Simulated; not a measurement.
```xyz
56
Lattice="5.6802 0.0000 0.0000 0.0000 5.2938 0.0000 0.0000 0.0000 22.6447" Properties=species:S:1:pos:R:3 pbc="T T T"
Ga    -0.0308    -0.0145     0.0217
N     -0.0414     1.9348     0.0121
Ga     3.8176     2.6324     0.0217
N      3.8282     4.5817     0.0121
Ga     2.8435    -0.0490     1.5747
N      2.8147     1.9408     1.5704
Ga     0.9433     2.5979     1.5747
N      0.9722     4.5877     1.5704
Ga    -0.0005    -0.0495     3.1744
N     -0.0167     1.9418     3.1777
Ga     3.7873     2.5974     3.1744
N      3.8036     4.5887     3.1777
Ga     2.8399    -0.0505     4.7703
N      2.8231     1.9412     4.7703
Ga     0.9469     2.5964     4.7703
N      0.9637     4.5881     4.7703
Ga    -0.0005    -0.0495     6.3661
N     -0.0167     1.9418     6.3628
Ga     3.7873     2.5974     6.3661
N      3.8036     4.5887     6.3628
Ga     2.8435    -0.0490     7.9658
N      2.8147     1.9408     7.9701
Ga     0.9433     2.5979     7.9658
N      0.9722     4.5877     7.9701
Ga    -0.0308    -0.0145     9.5189
N     -0.0414     1.9348     9.5285
Ga     3.8176     2.6324     9.5189
N      3.8282     4.5817     9.5285
Zn     2.8707    -0.0192    11.1229
O      2.8806     2.0475    11.1358
Zn     0.9161     2.6277    11.1229
O      0.9062     4.6944    11.1358
Zn    -0.0154     0.0435    12.8123
O      0.0186     2.0513    12.8230
Zn     3.8023     2.6904    12.8123
O      3.7683     4.6982    12.8230
Zn     2.8311     0.0500    14.4551
O      2.8495     2.0571    14.4478
Zn     0.9558     2.6969    14.4551
O      0.9373     4.7040    14.4478
Zn    -0.0067     0.0500    16.0926
O      0.0063     2.0564    16.0926
Zn     3.7935     2.6969    16.0926
O      3.7805     4.7033    16.0926
Zn     2.8311     0.0500    17.7301
O      2.8495     2.0571    17.7374
Zn     0.9558     2.6969    17.7301
O      0.9373     4.7040    17.7374
Zn    -0.0154     0.0435    19.3729
O      0.0186     2.0513    19.3622
Zn     3.8023     2.6904    19.3729
O      3.7683     4.6982    19.3622
Zn     2.8707    -0.0192    21.0623
O      2.8806     2.0475    21.0493
Zn     0.9161     2.6277    21.0623
O      0.9062     4.6944    21.0493
```

Levels used, each named beside its values: PBE (plane waves to 420 eV, PAW); HSE06 (plane waves to 420 eV, PAW). Geometries and values that name no level are of the first. No spin–orbit coupling; PBE gaps are too small against experiment. Its k-point mesh 4×5×1, Fermi–Dirac width 0.01 eV. HSE06 ran on meshes of its own (4×4×6); its edges and gaps are taken over the mesh and over extra points off it, mostly where PBE has its edges.

Q: This cell holds two materials in layers. Name them, and give its gap and band alignment.

A: A (11-20) superlattice of 7 layers of GaN and 7 of ZnO (both in the wurtzite type), in-plane lattice that of ZnO; the cell holds Ga14N14Zn14O14. Offsets are the edge of ZnO less that of GaN.
strain of bulk GaN held on this lattice, in plane and along the normal: +1.91 and +0.96 %, then -0.83 %
PBE gap of the superlattice over the mesh and listed points off it: 0.89 eV
valence offset, ZnO less GaN (PBE): -0.50 eV
conduction offset, ZnO less GaN (PBE): -1.24 eV
alignment (PBE): type II (staggered)
valence offset, ZnO less GaN (HSE06 edges on the PBE line-up): -0.95 eV
conduction offset, ZnO less GaN (HSE06 edges on the PBE line-up): -1.22 eV
alignment (HSE06 edges on the PBE line-up): type II (staggered)
